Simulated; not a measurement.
Start from Yb in the fcc (Cu type) structure (space group Fm-3m, No. 225; a = 5.223 Å). Axes: x, y, z lie along the cube axes.

Calculations: plane-wave PAW DFT at the PBE level (unnamed code 420 eV), without spin-orbit coupling, earlier PAW set.

Base values:

The shortest interatomic distance is 3.693 Å.

Now apply this change: a free-standing slab of 6 layers (6 atoms, 1 a layer) is cut normal to [111], with 15 Å of vacuum and the in-plane cell held at bulk.

**Question.** What happens to the excess energy per area of both faces, change of the spacing d12 from its bulk value of 3.015 Å, change of the spacing d23 from its bulk value of 3.015 Å and shortest interatomic distance?

**Answer.** The excess energy per area of both faces (slab less bulk energy over the cell's area: twice a surface energy) amounts to 1.2 J/m² (uncertain by up to 0.08 J/m²); the change of the spacing d12 from its bulk value of 3.015 Å comes out as -2.3 %; the change of the spacing d23 from its bulk value of 3.015 Å is -0.3 %; the shortest interatomic distance shrinks by 0.055 Å, from 3.693 Å to 3.638 Å.

The state of the 4f shell was not checked for lower solutions. Slab and bulk use different k-meshes, which limits the precision of the excess energy. Stability against distortions was not tested. Starting moments died away, wholly or in part, for the base; another magnetic solution may exist. All final runs are without spin polarisation.
